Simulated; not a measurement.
SrF2, pressure series

The reference is SrF2 in the fluorite structure (space group Fm-3m, No. 225; a = 5.857 Å).

Cell and atoms are relaxed at each pressure.

Calculations: PBE (PAW, without spin-orbit coupling).

Notes on the quantities. enthalpy: H = E + PV relative to the base's energy.

```json
[
 {"case": "base", "enthalpy": "–", "band gap": "6.78 eV", "lattice parameter a": "5.857 Å"},
 {"case": "pressure −2 GPa", "enthalpy": "-0.21 eV/atom", "band gap": "6.61 eV", "lattice parameter a": "5.922 Å"},
 {"case": "pressure −1 GPa", "enthalpy": "-0.11 eV/atom", "band gap": "6.70 eV", "lattice parameter a": "[?]"},
 {"case": "pressure 0.3 GPa", "enthalpy": "+0.03 eV/atom", "band gap": "[?]", "lattice parameter a": "5.848 Å"},
 {"case": "pressure 0.7 GPa", "enthalpy": "+0.07 eV/atom", "band gap": "[?]", "lattice parameter a": "5.837 Å"},
 {"case": "pressure 1.5 GPa", "enthalpy": "+0.16 eV/atom", "band gap": "6.91 eV", "lattice parameter a": "5.814 Å"},
 {"case": "pressure 3 GPa", "enthalpy": "+0.31 eV/atom", "band gap": "7.02 eV", "lattice parameter a": "5.776 Å"},
 {"case": "pressure 5 GPa", "enthalpy": "+0.50 eV/atom", "band gap": "7.15 eV", "lattice parameter a": "5.729 Å"},
 {"case": "pressure 10 GPa", "enthalpy": "+0.98 eV/atom", "band gap": "7.45 eV", "lattice parameter a": "5.632 Å"}
]
```

Problem. Complete the table.

Solution. 
- pressure −1 GPa, lattice parameter a: 5.888 Å
- pressure 0.3 GPa, band gap: 6.81 eV
- pressure 0.7 GPa, band gap: 6.84 eV

Load acts through the strain it causes; cell and atoms are relaxed under it. Whether these cells are dynamically stable was not tested. Competing high-pressure phases were not computed.
